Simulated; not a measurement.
Os under a change: 7 layers

The parent structure is Os in the hcp (Mg type) structure (space group P6_3/mmc, No. 194; a = 2.755 Å, c = 4.344 Å). Axes: x lies along a and z along c of the hexagonal cell.

The change: a free-standing slab of 7 layers (7 atoms, 1 a layer) is cut normal to the z axis, with 15 Å of vacuum and the in-plane cell held at bulk.

The values are results of PBE (plane waves to 420 eV, PAW, no spin-orbit coupling), earlier PAW set, not measurements. k-mesh 19×19×1 (Γ-centred); smearing 0.05 eV (Fermi–Dirac), for the changed cell.

- Layer's space group (with vacuum) = P-6m2 (No. 187)
- Band gap = zero (base zero)
- Excess energy per area of both faces (slab less bulk energy over the cell's area: twice a surface energy) = 6.0 J/m² (uncertain by up to 0.2 J/m²)
- Thickness between the outermost nuclei = 12.90 Å

Cost of the whole job for the changed cell (relaxation, final SCF and bands): very roughly 4 core-minutes.

Slab and bulk use different k-meshes, which limits the precision of the excess energy. No phonon test of stability was made. The final runs are not spin-polarised.

The program is a code for electronic structure.
